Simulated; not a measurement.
## MoSi2, element substitutions

The parent structure is MoSi$_{2}$ (space group I4/mmm, No. 139; a = 3.2169 Å, c = 7.8730 Å).

Each row replaces one element on all its sites; cell and atoms are relaxed.

Computed with PBE, PAW, 420 eV (no SOC).

```json
[
 {"case": "base", "density": "6.20 g/cm³", "c/a ratio": "2.447", "shortest interatomic distance": "259.6 pm"},
 {"case": "Mo → Os", "density": "10.04 g/cm³", "c/a ratio": "2.286", "shortest interatomic distance": "246.0 pm"},
 {"case": "Mo → Nb", "density": "5.56 g/cm³", "c/a ratio": "2.515", "shortest interatomic distance": "268.4 pm"},
 {"case": "Si → Pb", "density": "12.46 g/cm³", "c/a ratio": "[?]", "shortest interatomic distance": "302.2 pm"},
 {"case": "Mo → Bi", "density": "[?]", "c/a ratio": "3.699", "shortest interatomic distance": "245.0 pm"}
]
```

### Question
What belongs in the blanks?

### Answer

- Si → Pb, c/a ratio: 2.715
- Mo → Bi, density: 6.14 g/cm³

Stability against distortions to lower symmetry was not tested. As relaxed here, OsSi2, NbSi2, MoPb2 and BiSi2 are hypothetical phases, not in the database extracts checked. The final runs are not spin-polarised. An odd electron count without spin: NbSi2 and BiSi2. BiSi2 changed shape or symmetry markedly on relaxing and may have left the parent's structure type.
